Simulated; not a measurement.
Adsorption energy and surface dipole of H on the 1x1 (100) surface of rock-salt TiC (cut with top plane C + Ti), one in a 1x1 cell, started at the site 'top C', worked from the runs' numbers; total energies count from the potentials' own zero.

Host crystal: rock-salt TiC, a metal or without a clear band gap (PBE).

The numbers are results of PBE (plane waves to 420 eV, PAW), not measurements.

Set-up: 9 atoms, 6.6 Å thick at the start under the adsorbate (thin: gaps and levels are the slab's own); mesh 10x10x1; 0.1 eV smearing; dipole correction on; 4 atoms held, the rest relaxed; symmetry of the start imposed; no spin, no spin-orbit, no U, no dispersion correction. At the end it is bonded to C. In PBE it is, or lies within 0.03 eV of, the lowest of the starts that converged.

```
quantity                                                            value
----------------------------------------------------------  -------------
slab with the adsorbate                                     -11023.156 eV
clean slab, same cell and mesh                              -11007.149 eV
reference, ½ H2(g)                                             -15.872 eV
area of the cell                                                  9.39 Å²
change of the step from the bottom to the top vacuum level      -2.374 eV
```

Question: What is the adsorption energy against this reference?

Answer: E(slab + adsorbate) − E(slab) − E(reference) = -0.14 eV, so in this state the adsorbate is more stable than in the reference, at a coverage of 10.65 a nm².

Question: What dipole does adsorption add to the slab along the outward normal (Helmholtz relation, ε₀ = 0.005526 e/(V·Å))?

Answer: p = −ε₀·A·ΔV = 0.123 e·Å = 0.59 D; its positive end points to the vacuum, which lowers the vacuum level.
